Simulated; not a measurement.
Consider CaO in the rock salt structure (space group Fm-3m, No. 225; a = 4.767 Å).

One thing is altered: every lattice vector is shortened by 0.16 %, atoms relaxed at fixed cell.

Levels (PAW): PBEsol (420 eV, spin-orbit coupling left out); HSE06 (420 eV, scalar-relativistic without spin-orbit coupling).

The geometry is relaxed with PBEsol.

- PBEsol lowest conduction level above the VBM at special points: X 3.54 eV; Γ 4.82 eV; K 5.12 eV

With HSE06 at the same geometry, the lowest conduction level above the VBM at special points becomes X 5.31 eV; Γ 6.51 eV; K 6.96 eV (PBEsol: X 3.54 eV; Γ 4.82 eV; K 5.12 eV).

Single points use the geometry relaxed with PBEsol. The hybrid gap comes from the SCF mesh plus the semilocal run's edge points and a few special points and is an upper bound. The levels and masses belong to the bands next to the band gap. The cells carry an imposed strain or load. Stability against distortions was not tested. The base started in Cmce and relaxed to Fm-3m at this level.
